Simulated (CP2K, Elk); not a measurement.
A CP2K input for a self-consistent single point of P (P1, 4 atoms in the cell) (DFT PBE, GPW, DZVP-MOLOPT-SR-GTH basis, GTH-PBE potentials (GTH_POTENTIALS)):

```
&GLOBAL
  PROJECT p
  RUN_TYPE ENERGY_FORCE
  PRINT_LEVEL MEDIUM
&END GLOBAL
&FORCE_EVAL
  METHOD Quickstep
  STRESS_TENSOR ANALYTICAL
  &DFT
    BASIS_SET_FILE_NAME BASIS_MOLOPT
    POTENTIAL_FILE_NAME GTH_POTENTIALS
    &QS
      METHOD GPW
      EPS_DEFAULT 1E-10
    &END QS
    &MGRID
      CUTOFF 400
      REL_CUTOFF 60
      NGRIDS 4
    &END MGRID
    &SCF
      SCF_GUESS ATOMIC
      EPS_SCF 1E-7
      MAX_SCF 100
      ADDED_MOS 5
      &DIAGONALIZATION
        ALGORITHM STANDARD
      &END DIAGONALIZATION
      &MIXING
        METHOD BROYDEN_MIXING
        ALPHA 0.3
        NBUFFER 8
      &END MIXING
      &SMEAR ON
        METHOD FERMI_DIRAC
        ELECTRONIC_TEMPERATURE [K] 232.09
      &END SMEAR
    &END SCF
    &KPOINTS
      SCHEME MONKHORST-PACK 5 5 4
      GAMMA_CENTERED T
    &END KPOINTS
    &XC
      &XC_FUNCTIONAL PBE
      &END XC_FUNCTIONAL
    &END XC
    &PRINT
      &MO
        EIGENVALUES T
        OCCUPATION_NUMBERS T
        NDIGITS 8
        FILENAME mo
        &EACH
          QS_SCF 0
        &END EACH
        ADD_LAST NUMERIC
      &END MO
      &MULLIKEN ON
      &END MULLIKEN
    &END PRINT
  &END DFT
  &SUBSYS
    &CELL
      ABC 5.38524300 5.38524237 4.29240000
      ALPHA_BETA_GAMMA 90.00000000 90.00000000 144.94362590
      PERIODIC XYZ
    &END CELL
    &COORD
      SCALED
      P        0.09898500     0.89867200     0.91783700
      P        0.39615800     0.60132700     0.41117900
      P        0.59472900     0.38985700     0.58511900
      P        0.91012800     0.11014400     0.08586600
    &END COORD
    &KIND P
      BASIS_SET DZVP-MOLOPT-SR-GTH
      POTENTIAL GTH-PBE-q5
    &END KIND
  &END SUBSYS
  &PRINT
    &FORCES ON
    &END FORCES
    &STRESS_TENSOR ON
    &END STRESS_TENSOR
  &END PRINT
&END FORCE_EVAL
```

Task: Write the same calculation as an input for Elk.

Result: One input that does it (others would too):

```
tasks
  0

xctype
  20

swidth
  0.000734986

maxscl
  100

scale
  10.17663377

avec
    0.3011749142   -0.9535689126    0.0000000000
    0.3011749142    0.9535689126    0.0000000000
    0.0000000000    0.0000000000    0.7970671445

atoms
  1
  'P.in'
  4
  0.0989850000  0.8986720000  0.9178370000    0.0 0.0 0.0
  0.3961580000  0.6013270000  0.4111790000    0.0 0.0 0.0
  0.5947290000  0.3898570000  0.5851190000    0.0 0.0 0.0
  0.9101280000  0.1101440000  0.0858660000    0.0 0.0 0.0

ngridk
  5 5 4
```

Basis, cutoffs, solver keys and any potentials are the target program's own. This input uses DFT, PBE, all-electron FP-LAPW, Elk's shipped species files, default APW+lo basis.

The starting cell has typed, rounded lattice constants, without a prior relaxation at this level. Its atoms were displaced at random from the sites of space group no. 64. For this run, on top of that: lattice scaled by 0.98.
